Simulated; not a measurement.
**ZnCu2SnS4, response to strain**

The reference is ZnCu2SnS4 (space group I-4, No. 82; a = 5.468 Å, c = 10.935 Å). Axes: x, y, z lie along a, b, c of the conventional cell.

Strains are applied to the cell and any free atomic positions relax.

Level of theory: PBE, no SOC.

Candidates:
(a) isotropic strain −1.26 %
(b) uniaxial strain ε_zz = −5.04 %
(c) uniaxial strain ε_xx = −5.52 %

Notes on the quantities. energy relative to the base: free energy F.

**Question.** Order them by energy relative to the base, highest first.

**Answer.** (c) uniaxial strain ε_xx = −5.52 % (+19 meV/atom), (b) uniaxial strain ε_zz = −5.04 % (+16 meV/atom), (a) isotropic strain −1.26 % (+6.5 meV/atom)

No phonon test of stability was made. The final runs are not spin-polarised.
